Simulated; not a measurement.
## Effect of Ba → La on BaTiO3

The parent structure is BaTiO3 (space group P4mm, No. 99; a = 3.972 Å, c = 4.113 Å).

Now apply this change: full substitution Ba → La; the structure is relaxed again.

Level of theory: plane-wave PAW DFT at the r2SCAN level (unnamed code 500 eV), scalar-relativistic without spin-orbit coupling. k-mesh 12×12×12 (Γ-centred); smearing 0.05 eV (Fermi–Dirac), for the changed cell.

The volume per atom shrinks by 0.81 Å³ (12.98 Å³ → 12.17 Å³) and the density goes up by 0.44 g/cm³ to 6.41 g/cm³. The space group changes from P4mm (No. 99) to Pm-3m (No. 221) and the shortest interatomic distance goes up by 0.145 Å (1.821 Å → 1.966 Å). The band gap becomes zero (base: 2.23 eV).

Final structure:

```yaml
crystal:
  lattice:
    - [3.93299, 0.00000, 0.00000]
    - [0.00000, 3.93299, 0.00000]
    - [0.00000, 0.00000, 3.93299]
  atoms:
    - { symbol: Ti, position: [0.50000, 0.50000, 0.50000] }
    - { symbol: La, position: [0.00000, 0.00000, 0.00000] }
    - { symbol: O, position: [0.50000, 0.50000, 0.00000] }
    - { symbol: O, position: [0.50000, 0.00000, 0.50000] }
    - { symbol: O, position: [0.00000, 0.50000, 0.50000] }
```

No phonon test of stability was made. The five-atom cell leaves no room for tilts of the TiO6 octahedra, so the cubic structure is only the result within this cell: real LaTiO3 is orthorhombic, with tilted octahedra. No Hubbard U is applied, and the zero gap belongs to this non-magnetic calculation: real LaTiO3 is an antiferromagnetic Mott insulator at low temperature. The final runs are not spin-polarised. An odd electron count without spin: LaTiO3.
